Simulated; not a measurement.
Base system: Cd in the hcp (Mg type) structure (space group P6_3/mmc, No. 194; a = 2.962 Å, c = 5.801 Å).

The values are results of r2SCAN (plane waves to 500 eV, PAW, spin-orbit coupling left out), earlier PAW set, not measurements.

One change was made to it. Results:

```tsv
quantity	base	after
band gap	zero	zero
density	8.47 g/cm³	16.25 g/cm³
shortest interatomic distance	296.2 pm	288.7 pm
c/a ratio	1.958	1.774
```

Problem. What was done to the base?
(A) Cd → Ta
(B) Cd → Te
(C) Cd → In

Solution. A, Cd → Ta. For comparison, the density in the other runs: Cd → In gives 7.21 g/cm³; Cd → Te gives 6.13 g/cm³.

Whether these cells are dynamically stable was not tested. As relaxed here, Te is a hypothetical phase, not in the database extracts checked. For Ta and In in this form, whether it has been made was not checked. All final runs are without spin polarisation. Te changed shape or symmetry markedly on relaxing and may have left the parent's structure type. This is not the structure that Ta has at room temperature and ambient pressure. This is not the structure that In has at room temperature and ambient pressure.

The program is a first-principles code.
